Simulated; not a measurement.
Start from WSi2 (space group I4/mmm, No. 139; a = 3.203 Å, c = 7.816 Å).

Now apply this change: Te takes the place of W on all its sites, then cell and atoms are relaxed.

Levels (PAW): PBEsol (420 eV, scalar-relativistic without spin-orbit coupling); r2SCAN (500 eV, no spin-orbit coupling).

The geometry is relaxed with PBEsol.

| Item | Result |
|---|---|
| PBEsol pressure | 0.0 GPa |

Question: Predict the pressure from r2SCAN.

Answer: The pressure goes from zero to 1.6 GPa.

Single points use the geometry relaxed with PBEsol. Their cutoffs differ, which shifts pressures a little. Whether these cells are dynamically stable was not tested. As relaxed here, Si2Te is a hypothetical phase, not in the database extracts checked. All final runs are without spin polarisation. Si2Te changed shape or symmetry markedly on relaxing and may have left the parent's structure type.
